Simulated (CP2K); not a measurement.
Input and output of a self-consistent single point for CdCl₂ (R-3m, 3 atoms in the cell) (CP2K).

Computed with PBEsol, GPW, DZVP-MOLOPT-SR-GTH basis, GTH-PBE potentials (GTH_POTENTIALS) (CP2K).

```
CdCl2
1.0
    6.18517     0.00000     0.00000
    5.00413     3.63524     0.00000
    5.00413     1.62577     3.25144
Cd Cl
1 2
Cartesian
  0.00000   0.00000   0.00000
  4.04836   1.31525   0.81286
 12.14508   3.94576   2.43858
```

Reference input (self-consistent single point, DFT PBEsol, GPW, DZVP-MOLOPT-SR-GTH basis, GTH-PBE potentials (GTH_POTENTIALS)): CUTOFF = 500 Ry; REL_CUTOFF = 60 Ry; SMEAR/METHOD = MARZARI_VANDERBILT; SIGMA = 0.2 eV; KPOINTS/SCHEME = MONKHORST-PACK 5 5 5; XC_FUNCTIONAL = PBE:PBESOL; Cd/BASIS_SET = DZVP-MOLOPT-SR-GTH-q12; Cd/POTENTIAL = GTH-PBE-q12; Cl/BASIS_SET = DZVP-MOLOPT-SR-GTH-q7; Cl/POTENTIAL = GTH-PBE-q7; METHOD = GPW; EPS_DEFAULT = 1e-11. This run's input differs from it in these lines:

```diff
@@ -40,3 +40,4 @@
     &KPOINTS
-      SCHEME MONKHORST-PACK 5 5 5
+      SCHEME MONKHORST-PACK 4 4 4
+      GAMMA_CENTERED T
     &END KPOINTS
```

Output (repeated stretches shortened):

```
 SCF WAVEFUNCTION OPTIMIZATION

  Step     Update method      Time    Convergence         Total energy    Change
     1 NoMix/Diag. 0.20E+00      -     2.06522348       -76.0210487014 -7.60E+01
     2 Broy./Diag. 0.20E+00      -     0.02730544       -75.5883993948  4.33E-01
     3 Broy./Diag. 0.20E+00      -     0.12103453       -75.8828363727 -2.94E-01
     4 Broy./Diag. 0.20E+00      -     0.01422412       -76.0987957042 -2.16E-01
     5 Broy./Diag. 0.20E+00      -     0.01497736       -75.9938794319  1.05E-01
     6 Broy./Diag. 0.20E+00      -     0.00135407       -75.9635174938  3.04E-02
   [... 7 lines left out ...]
    14 Broy./Diag. 0.20E+00      -     0.00000362       -75.9528440210 -9.73E-06
    15 Broy./Diag. 0.20E+00      -     0.00000241       -75.9528589190 -1.49E-05
    16 Broy./Diag. 0.20E+00      -     0.00000100       -75.9528607484 -1.83E-06
    17 Broy./Diag. 0.20E+00      -     0.00000055       -75.9528571235  3.62E-06
  *** SCF run converged in    17 steps ***

  Overlap energy of the core charge distribution:               0.00000000003756
  Self energy of the core charge distribution:               -141.28508107734723
  Core Hamiltonian energy:                                     39.63113706626148
  Hartree energy:                                              38.00977371997343
  Exchange-correlation energy:                                -12.30868683243953
  Smearing free energy correction:                              0.00000000000000
  Fermi energy:                                                 0.10651490622358

  Total energy:                                               -75.95285712351429

                     Mulliken Population Analysis

 #  Atom  Element  Kind  Atomic population                           Net charge
   [... lines left out ...]

 STRESS| Analytical stress tensor [bar]
 STRESS|                        x                   y                   z
 STRESS|      x        9.55280351660E+03  -1.44706664919E+03  -8.94346808525E+02
 STRESS|      y       -1.44706664919E+03   1.35369973363E+04  -2.90598814950E+02
 STRESS|      z       -8.94346808525E+02  -2.90598814950E+02   1.38274488712E+04
 STRESS| 1/3 Trace                                             1.23057499080E+04
```

The run converged in 17 iterations. Against the reference run the free energy rises by 1.9 meV/atom, the pressure moves little (1.18 to 1.23 GPa), the largest force hardly changes (0.048 to 0.049 eV/Å) and the gap on the mesh goes from 3.285 to 3.273 eV.

The starting cell comes from a database of published, mostly measured structures (it also holds non-ambient and calculated ones), without a prior relaxation at this level. Its lattice was rescaled by a random factor within 2.5 % of one. Values carry the incompleteness of an atom-centred basis. The potentials were made for another functional than the one used.

Cost on one core of a shared machine: roughly 60 s.
